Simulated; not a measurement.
The parent structure is ZrO₂ in the fluorite structure (space group Fm-3m, No. 225; a = 5.089 Å).

Method: r2SCAN, PAW, 500 eV (spin-orbit coupling left out), earlier PAW set.

Before the change:

* **Width of the top valence band**: 1.67 eV
* **Largest site moment**: 0.00 μB
* **Band gap**: 3.89 eV
* **Shortest interatomic distance**: 4.164 bohr
* **Gap character**: indirect, X → Γ

Perturbation: full substitution O → Cl; the structure is relaxed again.

Tabulated Pauling electronegativity and covalent radius: O 3.44, 0.66 Å; Cl 3.16, 1.02 Å.

Task: What does the calculation give for the largest site moment after the change?

Result: The largest site moment goes from zero to 1.22 μB.

Task: Estimate the effect on the band gap.

Result: The band gap shrinks by 2.84 eV, from 3.89 eV to 1.05 eV.

Task: What does the calculation give for the shortest interatomic distance after the change?

Result: The shortest interatomic distance increases by 1.1033 bohr to 5.268 bohr.

Task: What does the calculation give for the gap character after the change?

Result: The gap character changes from indirect, X → Γ to direct at X.

ZrCl2 was run ferromagnetic, with one Zr atom in the cell; antiferromagnetic orders, which need a larger cell, were not tried. No phonon test of stability was made. As relaxed here, ZrCl2 is a hypothetical phase, not in the database extracts checked. The band edges of ZrCl2 lie in opposite spin channels, so its gap of 1.05 eV is a spin-flip gap. This is not the structure that ZrO2 has at room temperature and ambient pressure.
